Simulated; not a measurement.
Model: beta-cristobalite SiO2(100) with geminal silanols, 2x2 cell, lowest Si atoms H-capped and held; cell 10.3 x 10.3 Å; in-plane lattice constant set by hand; about 5 Å thick over its heavy atoms, 20 atoms held. All values below come from PBE-D3(BJ) (plane waves to 420 eV, PAW). k mesh 1 x 1 x 1. Some slab states, those with an expected open shell, are spin-polarised and the others are not. Results hold for this slab, coverage and mesh. Energies are static: no zero-point or thermal part. Relaxed states are local minima reached from one prepared geometry each.

One Cl a cell is brought to beta-cristobalite SiO2(100) with geminal silanols. Relaxed result near the molecule:

```
atom    x (Å)   y (Å)  z (Å)
------  -----  ------  -----
H(37)   1.556   9.466  7.037
O(44)   4.045  11.089  6.773
H(45)   3.101  10.842  6.593
H(47)   6.413   9.590  7.225
O(50)   4.082   5.776  6.831
H(51)   3.120   5.614  6.619
Cl(a0)  3.911   8.171  7.596
```

**Question.** What is the adsorption energy against the free Cl and the slab before, and how much of it is dispersion?

**Answer.** -0.67 eV (negative: bound); the D3 term gives -0.20 eV of it, the free Cl being spin-polarised. Its closest contact to the surface is Cl(a0) to O(50) at 2.52 Å.

The cristobalite slab is an idealised model of a hydroxylated silica surface, not a relaxed bulk phase.
